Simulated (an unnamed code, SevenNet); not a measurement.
NiAs-type NiSb, enthalpy of formation

Reference value: -0.34 eV/atom (measured, 298 K, no zero-point or thermal correction, our sources range from -0.434 to -0.340; as tabulated in Zhang et al. (2018), doi:10.1038/s41524-018-0065-z).

| level (code) | value (eV/atom) |
|---|---|
| SevenNet-l3i5 | -0.284 |
| LDA (unnamed code) | [?] |
| PBE (unnamed code) | -0.259 |
| PBEsol (unnamed code) | -0.310 |
| r²SCAN (unnamed code) | -0.255 |
| HSE06 (unnamed code) | [?] |
| PBE0 (unnamed code) | -0.356 |

Problem. What belongs in the gaps?

Solution. 
- LDA (unnamed code), value (eV/atom): -0.324
- HSE06 (unnamed code), value (eV/atom): -0.350

Differences against the reference: SevenNet-l3i5 +0.056 eV/atom, LDA +0.016 eV/atom, PBE +0.081 eV/atom, PBEsol +0.030 eV/atom, r²SCAN +0.085 eV/atom, HSE06 -0.010 eV/atom, PBE0 -0.016 eV/atom.

The levels aren't ranked against this reference (sources at odds).

The reference isn't brought to a static lattice, while the calculations are for one, so the differences are not the levels' errors alone.  Density-functional levels without +SOC have no spin–orbit coupling, which shifts binding energies of heavy elements. PBE, r²SCAN, HSE06: NiSb was started ferromagnetic, lost its moments and ended non-magnetic. HSE06: exact exchange on metals is sensitive to the k mesh and can open a false gap. PBE0: the run has no spin polarisation, so it can have missed a magnetic state. Each level is taken at its own relaxed cell. The unnamed code's density-functional and Hartree–Fock values are scalar-relativistic unless marked +SOC, with PAW data made under PBE.

Machine-learned potentials (SevenNet-l3i5) are trained on DFT data: a solid inside that data is no test of them.

Differences are worked out from the printed values.
